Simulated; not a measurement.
A self-consistent single point of ZnCu₂GeS₄ (P1, 8 atoms in the cell) with the unnamed code.

Method of the run: PBE (plane waves, PAW; the unnamed code).

The change in words: atoms moved at random. Reference geometry:
```yaml
crystal:
  lattice:
    - [-2.68640, 2.68640, 5.38121]
    - [2.68640, -2.68640, 5.38121]
    - [2.68640, 2.68640, -5.38121]
  atoms:
    - { symbol: Cu, position: [0.00000, 0.00000, 0.00000] }
    - { symbol: Cu, position: [0.75000, 0.25000, 0.50000] }
    - { symbol: Zn, position: [0.25000, 0.75000, 0.50000] }
    - { symbol: Ge, position: [0.50000, 0.50000, 0.00000] }
    - { symbol: S, position: [0.62900, 0.62800, 0.51300] }
    - { symbol: S, position: [0.11500, 0.11600, 0.48700] }
    - { symbol: S, position: [0.37200, 0.88500, 0.00100] }
    - { symbol: S, position: [0.88400, 0.37100, 0.99900] }
```

Reference input (self-consistent single point, DFT, PBE, plane waves, default PAW files): basis.ecutwfc = 420 eV; kpoints.mp_grid.grid = 4 4 4; hamiltonian.xc = pbe; hamiltonian.pseudopotentials = {kind: paw} (the program's default PAW files); scf.occupations.method = gaussian; scf.occupations.width = 0.1 eV. This run's input differs from it in these lines:

Unnamed-code input:
```diff
@@ -7,10 +7,10 @@
   atoms:
-    - { symbol: Cu, position_ang: [0.00000000, 0.00000000, 0.00000000] }
-    - { symbol: Cu, position_ang: [0.00000000, 2.68639600, 2.69060450] }
-    - { symbol: Zn, position_ang: [2.68639600, 0.00000000, 2.69060450] }
-    - { symbol: Ge, position_ang: [0.00000000, 0.00000000, 5.38120900] }
-    - { symbol: S, position_ang: [1.37543475, 1.38080754, 4.00361950] }
-    - { symbol: S, position_ang: [1.31096125, 1.30558846, -1.37758950] }
-    - { symbol: S, position_ang: [1.38080754, -1.37543475, 6.75879850] }
-    - { symbol: S, position_ang: [1.30558846, 4.06183075, 1.37758950] }
+    - { symbol: Cu, position_ang: [-0.04717580, 0.04878226, 0.04984614] }
+    - { symbol: Cu, position_ang: [0.01378658, 2.66053675, 2.65671365] }
+    - { symbol: Zn, position_ang: [2.69220399, -0.00286907, 2.71178494] }
+    - { symbol: Ge, position_ang: [-0.01370331, 0.02619505, 5.32070807] }
+    - { symbol: S, position_ang: [1.39711934, 1.40086418, 3.99468669] }
+    - { symbol: S, position_ang: [1.35522768, 1.25439112, -1.37241278] }
+    - { symbol: S, position_ang: [1.35466622, -1.36474558, 6.72287893] }
+    - { symbol: S, position_ang: [1.30706597, 4.03603598, 1.44061422] }
 basis:
```

Output (repeated stretches shortened):

```
SCF iter   1: F=—  HF=-24476.048166 eV  |F-HF|=—  |Δ(HF+E_count)|=         —  Δρ=1.08e-3  dr2=1.21e-3  ethr=1.77e-3  ⟨swp⟩=6.8  Hψ=7282  notcnv=0  defer=12
all-band conjugate gradients solve this SCF's bands
preconditioner: auto → Kerker (q_TF=auto, 2.482 Å⁻¹)
SCF iter   2: F=—  HF=-24476.049307 eV  |F-HF|=—  |Δ(HF+E_count)|=   1.14e-3  Δρ=7.99e-4  dr2=5.93e-4  ethr=1.37e-6  ⟨swp⟩=3.0  Hψ=4216  notcnv=0  defer=14
   [... lines left out ...]
SCF iter   7: F=—  HF=-24476.049587 eV  |F-HF|=—  |Δ(HF+E_count)|=   2.81e-6  Δρ=3.84e-5  dr2=2.31e-6  ethr=1.88e-8  ⟨swp⟩=2.0  Hψ=3313  notcnv=0  defer=14
SCF iter   8: F=—  HF=-24476.049588 eV  |F-HF|=—  |Δ(HF+E_count)|=   1.20e-7  Δρ=1.94e-5  dr2=8.36e-7  ethr=2.63e-9  ⟨swp⟩=2.0  Hψ=2700  notcnv=0  defer=14
SCF iter   9: F=—  HF=-24476.049588 eV  |F-HF|=—  |Δ(HF+E_count)|=   4.87e-7  Δρ=1.41e-5  dr2=3.14e-7  ethr=9.49e-10  ⟨swp⟩=2.0  Hψ=2737  notcnv=0  defer=14
SCF iter  10: F=-24476.049588 eV  HF=-24476.049588 eV  |F-HF|=3.25e-8  |Δ(HF+E_count)|=   6.16e-8  Δρ=5.21e-6  dr2=4.72e-8  ethr=1.14e-10  ⟨swp⟩=7.1  Hψ=7991  notcnv=0
SCF 1 converged in 10 iterations: F = -24476.049588 eV  dr2 = 4.72e-8
Free energy (F): -24476.049588 eV
Internal energy: -24476.047236 eV  (E = F + TS)
E sigma→0 (E₀):  -24476.048412 eV
Entropy (-TS):   -0.002352 eV (-0.294 meV/atom)
Fermi energy:    7.705283 eV
--- Forces (eV/Å), atoms counted from 1 ---
  atom   1  Cu     0.32383709    -0.27406709    -0.12406600
  atom   2  Cu    -0.10886854    -0.10616319     0.05430844
  atom   3  Zn     0.20162407    -0.10926099    -0.03817324
  atom   4  Ge     0.05186696    -0.07501916     0.42172192
  atom   5  S     -0.61550797    -0.21507438     0.63058482
  atom   6  S      0.25892071     0.43469379     0.43247051
  atom   7  S     -0.30458840     0.70631226    -0.22635279
  atom   8  S      0.19271958    -0.36141080    -1.15049137
--- Stress (GPa, compression-positive) ---
       -0.693036       0.116454      -0.449806
        0.116454      -0.942194       0.411076
       -0.449806       0.411076      -1.304434
  P = ⅓ Tr σ = -0.9799 GPa (-9.799 kbar)
  The stress holds the Pulay correction. Without it, at fixed plane waves, as pw.x and ABINIT print it: P = -1.0266 GPa
```

The run converged in 10 iterations. Against the reference run the free energy goes up by 7.5 meV/atom, the pressure goes from -1.10 to -0.98 GPa and the largest force goes from 0.854 to 1.221 eV/Å.

The starting cell was generated: these elements placed on a structure prototype, without a prior relaxation; it need not be a known phase or ordering of this composition. Its lattice was rescaled by a random factor within 2.5 % of one. For this run, on top of that: atoms moved at random. Spin polarisation is off. Forces in this geometry exceed 1 eV/Å. The unnamed code's pressure includes its estimate of the finite-basis (Pulay) stress. A gap is left out here, as mesh or smearing make it unsure.
